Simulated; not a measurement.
Reference: GaN (F-43m), r2SCAN with spin-orbit coupling, rigid bands (plane waves, PAW); axes and stresses refer to this cell.

```
CELL_PARAMETERS angstrom
      0.00000     2.24906     2.24906
      2.24906     0.00000     2.24906
      2.24906     2.24906     0.00000
ATOMIC_POSITIONS crystal
  Ga 0.00000 0.00000 0.00000
  N  0.25000 0.25000 0.25000
```

The band gap is 2.17 eV. The Seebeck coefficient, n-type 1e19 cm⁻³ is -106 μV/K and the hole conductivity mass is 0.96 mₑ.

```
Change                                                     band gap  Seebeck coefficient, n-type 1e19 cm⁻³  hole conductivity mass
---------------------------------------------------------  --------  -------------------------------------  ----------------------
biaxial stress in (001) of -16 GPa (compression positive)   1.34 eV                               -89 μV/K                 0.43 mₑ
biaxial stress in (001) of -4 GPa (compression positive)    1.97 eV                              -103 μV/K                 0.75 mₑ
biaxial stress in (001) of 12 GPa (compression positive)    2.27 eV                              -113 μV/K                 0.69 mₑ
biaxial stress in (001) of 4 GPa (compression positive)           ?                                      ?                 0.79 mₑ
biaxial stress in (001) of 8 GPa (compression positive)           ?                              -111 μV/K                 0.72 mₑ
biaxial stress in (111) of 8 GPa (compression positive)           ?                              -111 μV/K                 0.82 mₑ
```

Task: Complete the blanks.

Result: 
- biaxial stress in (001) of 4 GPa (compression positive), band gap: 2.21 eV
- biaxial stress in (001) of 4 GPa (compression positive), Seebeck coefficient, n-type 1e19 cm⁻³: -109 μV/K
- biaxial stress in (001) of 8 GPa (compression positive), band gap: 2.24 eV
- biaxial stress in (111) of 8 GPa (compression positive), band gap: 2.26 eV

Masses are for dilute carriers at 300 K, harmonic means over directions unless an axis is named. Seebeck coefficients are for the stated density at 300 K, with one relaxation time for all states and whether or not that doping can be reached. Stresses and pressures are the targets of the relaxation.  The structure type is held under load, also where the real crystal would transform.

GaN (F-43m) is not the form stable at room temperature and pressure; it is a metastable, high-pressure, high- or low-temperature or hypothetical form.
